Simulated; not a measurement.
Take BAs in the zinc blende structure (space group F-43m, No. 216; a = 4.7322 Å) as the base.

Method: DFT with LDA, PAW potentials and a 420 eV plane-wave cutoff, spin-orbit coupling left out.

For the base:

* **Hole mass** (degenerate bands, along [100]): 0.23, 0.23, 0.24 mₑ (at Γ)
* **Smallest direct gap**: 3.29 eV

One thing is altered: cell and atoms relaxed at a pressure of 2.1 GPa.

Problem. How does this affect the hole mass?

Solution. Hardly at all: the hole masses (degenerate bands, along [100]) stay at 0.23, 0.23, 0.24 mₑ (at Γ) to two decimals.

Problem. How does this affect the smallest direct gap?

Solution. The smallest direct gap goes up by 0.02 eV (3.29 eV → 3.31 eV).

Load acts through the strain it causes; cell and atoms are relaxed under it. Masses are band curvatures over ±0.01 Å⁻¹ around the edge. Whether these cells are dynamically stable was not tested.
